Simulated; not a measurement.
## Response to strain in TiO2

Consider TiO$_{2}$ in the anatase structure (space group I4_1/amd, No. 141; a = 3.7984 Å, c = 9.7038 Å). Axes: x, y, z lie along a, b, c of the conventional cell.

Strains are applied to the cell and any free atomic positions relax; under biaxial strain the out-of-plane vector relaxes too.

The values are results of PBE, no spin-orbit coupling, earlier PAW set, not measurements.

Notes on the quantities. pressure: mean of the normal stresses, compression positive; energy relative to the base: free energy F.

```json
[
 {"variant": "base", "pressure": "0.00 GPa", "width of the top valence band": "0.84 eV", "energy relative to the base": "0 meV/atom"},
 {"variant": "biaxial strain −4.24 %, plane normal [001], relaxed out of plane", "pressure": "7.14 GPa", "width of the top valence band": "0.74 eV", "energy relative to the base": "+34 meV/atom"},
 {"variant": "biaxial strain −3.66 %, plane normal [001], relaxed out of plane", "pressure": "6.15 GPa", "width of the top valence band": "0.71 eV", "energy relative to the base": "+25 meV/atom"},
 {"variant": "biaxial strain +0.75 %, plane normal [001], relaxed out of plane", "pressure": "-1.31 GPa", "width of the top valence band": "0.85 eV", "energy relative to the base": "+1.1 meV/atom"},
 {"variant": "isotropic strain −5.69 %", "pressure": "___", "width of the top valence band": "___", "energy relative to the base": "___"},
 {"variant": "isotropic strain +0.20 %", "pressure": "-1.11 GPa", "width of the top valence band": "0.83 eV", "energy relative to the base": "+0.2 meV/atom"},
 {"variant": "uniaxial strain ε_zz = +5.33 %", "pressure": "-7.82 GPa", "width of the top valence band": "0.63 eV", "energy relative to the base": "+19 meV/atom"},
 {"variant": "tensor shear ε_xy = −3.20 %", "pressure": "0.08 GPa", "width of the top valence band": "–", "energy relative to the base": "+8.9 meV/atom"},
 {"variant": "tensor shear ε_xz = +3.65 %", "pressure": "-0.35 GPa", "width of the top valence band": "–", "energy relative to the base": "+9.3 meV/atom"}
]
```

**Question.** Complete the table.

**Answer.** 
- isotropic strain −5.69 %, pressure: 48.89 GPa
- isotropic strain −5.69 %, width of the top valence band: 1.01 eV
- isotropic strain −5.69 %, energy relative to the base: +0.245 eV/atom

The levels and masses belong to the bands next to the band gap. Stability against distortions was not tested. All final runs are without spin polarisation.
